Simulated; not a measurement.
The complex Cu vacancy + Pt on the Cu site in fcc Cu (the Cu site; Cu 2.57 Å away) and its isolated parts, neutral cells.

Level of theory: PBE, PAW (plane waves to 420 eV). Cell and caveats: 32-site cell; 6×6×6 shifted k-points; no spin–orbit coupling; no Hubbard U; not converged in cell size; the relaxation kept the symmetry of the starting site.

```
defect                          charge  E_f, elements as references (eV)
------------------------------  ------  --------------------------------
Cu vacancy                           0                              1.11
Pt on the Cu site                    0                             -0.48
Cu vacancy + Pt on the Cu site       0                              0.56
```

Binding energy, the parts less the complex: 1.11 + -0.48 − (0.56) = 0.07 eV, within the error of this cell, so no clear binding.
